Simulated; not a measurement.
Given:

End structure of monolayer GaSe under -4 % biaxial strain:

```
CELL_PARAMETERS angstrom
      3.66161     0.00000     0.00000
     -1.83081     3.17105     0.00000
      0.00000     0.00000    24.00000
ATOMIC_POSITIONS crystal
  Ga 0.33333 0.66667 0.55128
  Ga 0.33333 0.66667 0.44873
  Se 0.66667 0.33333 0.60296
  Se 0.66667 0.33333 0.39704
```

Set-up: 4 atoms; mesh 6x6x1; 0.025 eV smearing; dipole correction on; single point; on the structure that PBE left under its start's symmetry; no spin, no spin-orbit, no U.

Problem. Give the highest filled level below the top vacuum level at the level HSE06, at the PBE geometry.

Solution. 6.47 eV

Problem. What is the computed gap of the slab on its k-mesh (HSE06, at the PBE geometry)?

Solution. 3.17 eV
